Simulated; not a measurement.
The parent structure is SrCl2 in the fluorite structure (space group Fm-3m, No. 225).

```
SrCl2
1.0
    0.00000     3.45392     3.45392
    3.45392     0.00000     3.45392
    3.45392     3.45392     0.00000
Sr Cl
1 2
Direct
  0.00000   0.00000   0.00000
  0.25000   0.25000   0.25000
  0.75000   0.75000   0.75000
```

Cartesian axes are those of the cell as printed.

All numbers come from Kohn–Sham DFT with the PBEsol functional, run with PAW and 420 eV plane waves, no SOC.

Now apply this change: an isotropic linear strain of −1.50 %, atoms relaxed at fixed cell.

Problem. Predict the stress tensor and what it implies for the stiffness.

Solution. Stress of the strained cell less that of the base (GPa, compression positive):
```
   1.92    0.00    0.00
   0.00    1.92    0.00
   0.00    0.00    1.92
```

Then B = −ΔP/(ΔV/V₀) with ΔV/V₀ = -0.0443 gives secant stiffness values (nonlinear terms included at this strain): B ≈ 43 GPa.

As a check, the harmonic strain energy −½ V₀ Δσ:ε is 7.4 meV/atom; the computed energy rise is 7.0 meV/atom.

No phonon test of stability was made.
